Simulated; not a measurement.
Consider the energy change on adding Sn2 to slab B from Sn (white tin). Reaction: cell B + 2 Sn (white tin) → cell A. Negative: the products are lower in energy.

Cell A: a slab of Sn (grey tin, Fd-3m) cut along (111), 5 atoms, hexagonal cell of 4.71 Å (19.2 Å²), symmetry P3m1, 6.5 Å thick under 16 Å of vacuum, in-plane vectors held at the crystal's; planes from bottom to top: H | Sn × 4, its two faces unlike (dipole correction applied); added, foreign or displaced atoms, below the bottom plane: H bound to 1 Sn at 1.75 Å; against B it holds Sn2 more, on a cell with one atom a plane; spin state with PBE: run without spin, k-point mesh 11×11×1.
```yaml
crystal:
  lattice:
    - [4.70569, 0.00000, 0.00000]
    - [-2.35285, 4.07525, 0.00000]
    - [0.00000, 0.00000, 22.41869]
  atoms:
    - { symbol: H, position: [0.00000, 0.00000, 0.35517] }
    - { symbol: Sn, position: [0.00000, 0.00000, 0.43323] }
    - { symbol: Sn, position: [0.33333, 0.66667, 0.47463] }
    - { symbol: Sn, position: [0.33333, 0.66667, 0.60306] }
    - { symbol: Sn, position: [0.66667, 0.33333, 0.64628] }
```

Cell B: a sheet of composition Sn2H laid out as a (111) plane of Sn (grey tin, Fd-3m), 3 atoms, hexagonal cell of 4.71 Å (19.2 Å²), symmetry P3m1, 2.8 Å thick under 16 Å of vacuum, in-plane vectors held at the crystal's; planes from bottom to top: H | Sn × 2, its two faces unlike (dipole correction applied); added, foreign or displaced atoms, below the bottom plane: H bound to 1 Sn at 1.76 Å; a model cell; spin state with PBE: run without spin, k-point mesh 11×11×1.
```
CELL_PARAMETERS angstrom
      4.70569     0.00000     0.00000
     -2.35285     4.07525     0.00000
      0.00000     0.00000    18.65010
ATOMIC_POSITIONS crystal
  H  0.00000 0.00000 0.42661
  Sn 0.00000 0.00000 0.52094
  Sn 0.33333 0.66667 0.57487
```

Reference: Sn (white tin, I4₁/amd), 2 atoms in the cell, k-point mesh 22×22×22 on the run's own vectors. Conventional cell: a = b = 5.946 Å, c = 3.217 Å, α = β = γ = 90.00°.

Computed with an electronic-structure code (plane waves, PAW), its PAW set soft_1, cutoff 420 eV, 500 eV for r2SCAN. The structures are at rest with PBE, within the held lattices; other levels are single points on them. Neutral cells; Fermi-Dirac smearing of at most 0.10 eV in the solids, energies taken to zero width. The lattices are those relaxed with PBE or held as stated, so at other levels the solids can be strained, which adds to the spread. A dispersion term (D3(BJ), or D4 for r2SCAN) was computed beside these levels and is taken off wherever the name lacks it. Static lattices, no vibrational contributions. No structure search was made; lower ones may exist. Spin-orbit coupling is left out. Cells A and B each have an odd number of electrons and dangling bonds on the bare Sn face, but spin polarisation wasn't tried: magnetic states may lie lower, above all for the thin sheet B, and would shift the reaction energy. No correction for cell size. Cell A has symmetry P3m1 and got no random move, so less symmetric positions, which may lie lower, weren't tried. Cell B has symmetry P3m1 and got no random move, so less symmetric positions, which may lie lower, weren't tried.

What value does PBE give?

-0.33 eV, for cell B + 2 Sn (white tin) → cell A.

How does the value move with the functional?


```
Functional  value (eV)  less PBE
----------  ----------  --------
r2SCAN           -0.52     -0.19
```

The levels span 0.19 eV, from r2SCAN (-0.52) to PBE (-0.33).

The program is a code for electronic structure.
